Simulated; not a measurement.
The starting structures come from a database of crystals and need not be the phases stable at ambient conditions.

 Where the default PAW files enter, the runs use the earlier of the program's two default sets.

# Evanescent states of AlAs (P6_3mc, wurtzite, not sure to be the ambient phase, 4 atoms a cell, 22.8 Å³ an atom) along the normal of (111)

All values below come from PBEsol (plane waves, PAW).

No gap correction and no spin-orbit coupling; mid-gap values are interpolated between computed energies.

Energies count from the valence-band top; κ is the least over a 6×6 mesh across the current.

```csv
E (eV),κ (1/Å),where
0.04,0.037,Γ
0.14,0.061,Γ
0.23,0.076,Γ
0.32,0.087,Γ
0.41,___,Γ
0.49,___,Γ
0.58,___,Γ
0.68,___,Γ
0.77,___,Γ
0.85,___,Γ
0.94,___,Γ
1.03,___,Γ
1.12,___,Γ
1.22,___,Γ
1.30,0.109,off Γ
1.40,0.095,off Γ
1.49,0.078,off Γ
1.57,0.056,off Γ
```

Problem. Complete the blanks.

Solution. 
- 0.41, κ (1/Å): 0.096
- 0.49, κ (1/Å): 0.103
- 0.58, κ (1/Å): 0.108
- 0.68, κ (1/Å): 0.112
- 0.77, κ (1/Å): 0.115
- 0.85, κ (1/Å): 0.117
- 0.94, κ (1/Å): 0.118
- 1.03, κ (1/Å): 0.118
- 1.12, κ (1/Å): 0.117
- 1.22, κ (1/Å): 0.114
